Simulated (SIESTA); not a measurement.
A self-consistent single point of BeTe (F-43m, 2 atoms in the cell) with SIESTA.

Level of theory: GGA PBE, numerical atomic orbitals DZP, PseudoDojo PBE standard norm-conserving potentials (rewritten from UPF to PSML) (SIESTA).

The change in words: lattice scaled by 0.98; kgrid.MonkhorstPack: 8 8 8 → 13 13 13. Reference geometry:
```
CELL_PARAMETERS angstrom
      0.00000     2.80092     2.80092
      2.80092     0.00000     2.80092
      2.80092     2.80092     0.00000
ATOMIC_POSITIONS crystal
  Be 0.00000 0.00000 0.00000
  Te 0.25000 0.25000 0.25000
```

Reference input (self-consistent single point, DFT, GGA PBE, numerical atomic orbitals DZP, PseudoDojo PBE standard norm-conserving potentials (rewritten from UPF to PSML)): XC.functional = GGA; XC.authors = PBE; potentials = PseudoDojo PBE standard; PAO.BasisSize = DZP; PAO.EnergyShift = 0.01 Ry; MeshCutoff = 400 Ry; kgrid.MonkhorstPack = 8 8 8; OccupationFunction = FD; ElectronicTemperature = 580.23 K; PAO.Polarization.NonPerturbative = true; MaxSCFIterations = 150; SCF.Mixer.Method = Pulay. This run's input differs from it in these lines:

```diff
@@ -12,5 +12,5 @@
 %block LatticeVectors
-     0.000000000    2.800925000    2.800925000
-     2.800925000    0.000000000    2.800925000
-     2.800925000    2.800925000    0.000000000
+     0.000000000    2.744906000    2.744906000
+     2.744906000    0.000000000    2.744906000
+     2.744906000    2.744906000    0.000000000
 %endblock LatticeVectors
@@ -19,3 +19,3 @@
      0.000000000    0.000000000    0.000000000  1
-     1.400462500    1.400462500    1.400462500  2
+     1.372453000    1.372453000    1.372453000  2
 %endblock AtomicCoordinatesAndAtomicSpecies
@@ -29,5 +29,5 @@
 %block kgrid.MonkhorstPack
-    8   0   0  0.0
-    0   8   0  0.0
-    0   0   8  0.0
+   13   0   0  0.0
+    0  13   0  0.0
+    0   0  13  0.0
 %endblock kgrid.MonkhorstPack
```

Output (repeated stretches shortened):

```
        iscf     Eharris(eV)        E_KS(eV)     FreeEng(eV)     dDmax    Ef(eV) dHmax(eV)
   scf:    1    -3219.847252    -3228.532820    -3228.532820  1.080657 -4.989935  8.673309
   scf:    2    -3230.622270    -3229.680237    -3229.680237  0.224149 -4.920605  4.370640
   scf:    3    -3230.206587    -3230.014793    -3230.014793  0.174092 -4.831114  0.508669
   scf:    4    -3229.996878    -3230.009301    -3230.009301  0.043005 -4.708456  0.716570
   scf:    5    -3230.022484    -3230.017215    -3230.017215  0.023039 -4.845344  0.116770
   scf:    6    -3230.017522    -3230.017412    -3230.017412  0.004392 -4.776232  0.003899
   scf:    7    -3230.017411    -3230.017412    -3230.017412  0.000074 -4.777292  0.003840
   scf:    8    -3230.017412    -3230.017412    -3230.017412  0.000204 -4.777913  0.000022
   scf:    9    -3230.017412    -3230.017412    -3230.017412  0.000001 -4.777913  0.000011
SCF Convergence by DM+H criterion
max |DM_out - DM_in|         :     0.0000010352
max |H_out - H_in|      (eV) :     0.0000112525
SCF cycle converged after 9 iterations

Using DM_out to compute the final energy and forces

siesta: E_KS(eV) =            -3230.0174

siesta: E_KS - E_eggbox =     -3230.0174

siesta: Atomic forces (eV/Ang):
     1   -0.000116   -0.000116   -0.000116
     2    0.000139    0.000139    0.000139
   Tot    0.000023    0.000023    0.000023
   Max    0.000139
   Res    0.000128    sqrt( Sum f_i^2 / 3N )
   Max    0.000139    constrained

Stress tensor Voigt[x,y,z,yz,xz,xy] (kbar):      -32.12      -32.12      -32.12       -0.53       -0.53       -0.53
(Free)E + p*V (eV/cell)    -3229.1881
Target enthalpy (eV/cell)    -3230.0174

siesta: Program's energy decomposition (eV):
siesta: FreeEng =     -3230.017412

   [... lines left out ...]
siesta:    -0.020050   -0.000328   -0.000328
siesta:    -0.000328   -0.020050   -0.000328
siesta:    -0.000328   -0.000328   -0.020050

siesta: Cell volume =         41.363038 Ang**3

siesta: Pressure (static):
siesta:                Solid            Molecule  Units
siesta:           0.00021837          0.00021833  Ry/Bohr**3
siesta:           0.02004991          0.02004568  eV/Ang**3
siesta:          32.12350047         32.11672749  kBar
```

The run converged in 9 iterations. Against the reference run the free energy goes up by 3.0 meV/atom, the pressure goes from -0.48 to 3.21 GPa and the gap on the mesh goes from 2.046 to 1.896 eV.

The starting cell has typed, rounded lattice constants, without a prior relaxation at this level. Its lattice was rescaled by up to half a per cent. For this run, on top of that: lattice scaled by 0.98. Spin-orbit coupling is off. Values carry the incompleteness of an atom-centred basis. With a pressure of about 3 GPa the cell is away from its equilibrium volume at this level.

Cost on one core of a shared machine: roughly 30 s.
